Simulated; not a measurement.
The reference is Ge in the diamond structure (space group Fd-3m, No. 227; a = 5.762 Å). Axes: x, y, z lie along the cube axes.

(Cell as relaxed with PBE.)

Levels (PAW): PBE (420 eV, no spin-orbit coupling); PBEsol (420 eV, without spin-orbit coupling).

Each level relaxes its own structure.

| base | PBE | PBEsol |
|---|---|---|
| volume per atom | 23.91 Å³ | 22.86 Å³ |
| lattice parameter a | 5.762 Å | 5.676 Å |
| band gap | zero | zero |

Perturbation: a free-standing slab of 1 layer (2 atoms, 2 a layer) is cut normal to [110], with 15 Å of vacuum and the in-plane cell held at bulk.

| quantity | PBE | PBEsol |
|---|---|---|
| shortest interatomic distance | 2.390 Å | 2.359 Å |
| band gap | zero | zero |

PBE's shortest interatomic distance lies 0.031 Å above PBEsol's (1.3 %); the two agree on the band gap. Neither level is exact; PBEsol is the comparison here, not a measurement.

No phonon test of stability was made. Gaps under 0.05 eV, about the width of the smearing, are given as zero. The zero or small gap of Ge can change with the level of theory.
